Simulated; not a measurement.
Start from SnSe2 in the CdI2 type structure (space group P-3m1, No. 164; a = 3.840 Å, c = 6.007 Å; layered, stacked along the Cartesian z axis). Axes: x lies along a and z along c of the hexagonal cell.

Calculations: Kohn–Sham DFT with the PBE-D3(BJ) functional, run with PAW and 420 eV plane waves, without spin-orbit coupling.

Before the change:

| Quantity | Value |
|---|---|
| Pressure | 0.00 GPa |
| Smallest direct gap | 0.82 eV |
| Shortest interatomic distance | 2.730 Å |

Modification: the cell is compressed by 2.00 % along x with no lateral relaxation, atoms relaxed at fixed cell.

Question: What happens to the pressure?

Answer: The pressure (mean of the normal stresses, compression positive) goes from zero to 1.05 GPa.

Question: How does this affect the energy relative to the base?

Answer: The energy grows by 3.4 meV/atom.

Question: Estimate the effect on the smallest direct gap.

Answer: The smallest direct gap grows by 0.17 eV, from 0.82 eV to 0.99 eV.

Question: What does the calculation give for the shortest interatomic distance after the change?

Answer: The shortest interatomic distance decreases by 0.019 Å to 2.711 Å.

The cells carry an imposed strain or load. Whether these cells are dynamically stable was not tested.
